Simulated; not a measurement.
The starting structures come from a database of crystals and need not be the phases stable at ambient conditions.

Inside the gap of an insulator the Bloch states are evanescent, with a wavenumber k + iκ along the transport direction.

Given:

```
CELL_PARAMETERS angstrom
      4.19520     0.00000     0.00000
      2.09760     3.63315     0.00000
      2.09760     1.21105     3.42753
ATOMIC_POSITIONS crystal
  Pb 0.97800 0.97800 0.06599
  S  0.47761 0.47761 0.56718
```

Space group of this cell: R3m, rock salt. The cell was relaxed by PBE-D3(BJ); by r2SCAN its mean pressure is 1.2 GPa.

Transport runs along the normal of the plane of the first two printed cell vectors, a close-packed plane of the rock salt structure.

No gap correction and no spin-orbit coupling; mid-gap values are interpolated between computed energies.

**Question.** State the band gap and the smallest decay constant κ at mid-gap according to r2SCAN run with an electronic-structure code.

**Answer.** Gap 0.61 eV on a 10×10×10 mesh; κ = 0.086 1/Å, at the zone centre.
